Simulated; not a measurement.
Worked example: self-consistent single point of fcc Hf with every second atom taken out (1 atom left in the cell) in the unnamed code.

Method: LDA (PW92), default PAW files made with PBE (plane waves; the unnamed code).

The change in words: 2 x 1 x 1 supercell, one Hf atom taken out, nothing relaxed; kpoints.mp_grid.grid: 13 13 13 → 7 13 13. Reference geometry:
```
CELL_PARAMETERS angstrom
      0.00000     2.24644     2.24644
      2.24644     0.00000     2.24644
      2.24644     2.24644     0.00000
ATOMIC_POSITIONS crystal
  Hf 0.00000 0.00000 0.00000
```

Reference input (self-consistent single point, DFT, LDA (PW92), plane waves, default PAW files made with PBE): basis.ecutwfc = 420 eV; kpoints.mp_grid.grid = 13 13 13; hamiltonian.xc = lda; hamiltonian.pseudopotentials = {kind: paw} (the program's default PAW files); scf.occupations.method = fermi_dirac; scf.occupations.width = 0.1 eV. This run's input differs from it in these lines:

Unnamed-code input:
```diff
@@ -2,3 +2,3 @@
   lattice:
-    - [0.00000000, 2.24644100, 2.24644100]
+    - [0.00000000, 4.49288200, 4.49288200]
     - [2.24644100, 0.00000000, 2.24644100]
@@ -6,3 +6,3 @@
   atoms:
-    - { symbol: Hf, position: [0.00000000, 0.00000000, 0.00000000] }
+    - { symbol: Hf, position: [0.50000000, 0.00000000, 0.00000000] }
 basis:
@@ -10,3 +10,3 @@
 kpoints:
-  mp_grid: { grid: [13, 13, 13] }
+  mp_grid: { grid: [7, 13, 13] }
 hamiltonian:
```

Output (repeated stretches shortened):

```
SCF iter   1: F=—  HF=-15474.460509 eV  |F-HF|=—  |Δ(HF+E_count)|=         —  Δρ=7.57e-3  dr2=6.96e-2  ethr=1.77e-3  ⟨swp⟩=3.5  Hψ=22173  notcnv=0
all-band conjugate gradients solve this SCF's bands
preconditioner: auto → LDOS
SCF iter   2: F=—  HF=-15474.448221 eV  |F-HF|=—  |Δ(HF+E_count)|=   1.23e-2  Δρ=4.07e-3  dr2=7.18e-3  ethr=2.68e-4  ⟨swp⟩=2.2  Hψ=10054  notcnv=0
SCF iter   3: F=—  HF=-15474.448393 eV  |F-HF|=—  |Δ(HF+E_count)|=   1.72e-4  Δρ=1.97e-3  dr2=2.67e-3  ethr=2.76e-5  ⟨swp⟩=2.0  Hψ=9719  notcnv=0
SCF iter   4: F=—  HF=-15474.447082 eV  |F-HF|=—  |Δ(HF+E_count)|=   1.31e-3  Δρ=9.70e-4  dr2=6.75e-4  ethr=1.03e-5  ⟨swp⟩=2.0  Hψ=9720  notcnv=0
SCF iter   5: F=—  HF=-15474.446594 eV  |F-HF|=—  |Δ(HF+E_count)|=   4.88e-4  Δρ=2.24e-4  dr2=3.55e-5  ethr=2.60e-6  ⟨swp⟩=2.0  Hψ=9721  notcnv=0
SCF iter   6: F=—  HF=-15474.446586 eV  |F-HF|=—  |Δ(HF+E_count)|=   8.17e-6  Δρ=4.37e-5  dr2=1.24e-6  ethr=1.36e-7  ⟨swp⟩=2.0  Hψ=8495  notcnv=0
SCF iter   7: F=-15474.446586 eV  HF=-15474.446586 eV  |F-HF|=4.34e-9  |Δ(HF+E_count)|=   4.04e-7  Δρ=1.13e-5  dr2=3.30e-8  ethr=3.85e-10  ⟨swp⟩=3.4  Hψ=25175  notcnv=0
SCF 1 converged in 7 iterations: F = -15474.446586 eV  dr2 = 3.30e-8
Free energy (F): -15474.446586 eV
Internal energy: -15474.348909 eV  (E = F + TS)
E sigma→0 (E₀):  -15474.397748 eV
Entropy (-TS):   -0.097678 eV (-97.678 meV/atom)
Fermi energy:    7.657921 eV
--- Forces (eV/Å), atoms counted from 1 ---
  atom   1  Hf     0.00000000     0.00000000     0.00000000
--- Stress (GPa, compression-positive) ---
      -11.005034      -2.286127      -2.286127
       -2.286127     -11.005101       2.285853
       -2.286127       2.285853     -11.005101
  P = ⅓ Tr σ = -11.0051 GPa (-110.051 kbar)
  The stress holds the Pulay correction. Without it, at fixed plane waves, as pw.x and ABINIT print it: P = -11.0187 GPa
```

The run converged in 7 iterations. Against the reference run the free energy rises by 2.31 eV/atom. This isn't the formation energy of an isolated vacancy: the supercell held only two atoms, so with its periodic images the missing atom empties every second close-packed plane and leaves separated layers of Hf.

The reference crystal is fcc, whereas hafnium is hcp at ambient conditions. The starting cell comes from a database of computed structures (which also holds hypothetical and non-ambient phases and stackings), without a prior relaxation at this level. Its lattice was rescaled by up to half a per cent. Spin-orbit coupling is off.

The mesh has a lower symmetry than the crystal, so small forces and shears that the space group forbids can appear.
